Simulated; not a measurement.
Start of a relaxation of (BaO)7/(AgBr)1 rock salt (001) superlattice on BaO:

```xyz
16
Lattice="3.9412 0.0000 0.0000 0.0000 3.9412 0.0000 0.0000 0.0000 22.4891" Properties=species:S:1:pos:R:3 pbc="T T T"
Ba     0.0000     0.0000     0.0000
O      1.9706     1.9706     0.0000
Ba     1.9706     1.9706     2.7869
O      0.0000     0.0000     2.7869
Ba     0.0000     0.0000     5.5737
O      1.9706     1.9706     5.5737
Ba     1.9706     1.9706     8.3606
O      0.0000     0.0000     8.3606
Ba     0.0000     0.0000    11.1474
O      1.9706     1.9706    11.1474
Ba     1.9706     1.9706    13.9343
O      0.0000     0.0000    13.9343
Ba     0.0000     0.0000    16.7212
O      1.9706     1.9706    16.7212
Ag     1.9706     1.9706    19.6051
Br     0.0000     0.0000    19.6051
```

Computed with PBE (plane waves to 420 eV, PAW). Scalar-relativistic, without spin–orbit coupling. Its k-point mesh 6×6×1, Fermi–Dirac width 0.01 eV.

Held fixed: cell quantities a, b, angles; free forces relaxed under 0.02 eV/Å.

Question: What does it relax into, and how much energy is released?

Answer: The energy falls by 0.552 eV, and the end has space group P4/mmm, which the start had and the run cannot lower.

```xyz
16
Lattice="3.9412 0.0000 0.0000 0.0000 3.9412 0.0000 0.0000 0.0000 23.4700" Properties=species:S:1:pos:R:3 pbc="T T T"
Ba     0.0000     0.0000     0.3914
O      1.9706     1.9706     0.5127
Ba     1.9706     1.9706     3.1416
O      0.0000     0.0000     3.0833
Ba     0.0000     0.0000     5.9409
O      1.9706     1.9706     5.9644
Ba     1.9706     1.9706     8.7252
O      0.0000     0.0000     8.7252
Ba     0.0000     0.0000    11.5096
O      1.9706     1.9706    11.4861
Ba     1.9706     1.9706    14.3089
O      0.0000     0.0000    14.3672
Ba     0.0000     0.0000    17.0591
O      1.9706     1.9706    16.9378
Ag     1.9706     1.9706    20.4603
Br     0.0000     0.0000    20.4603
```
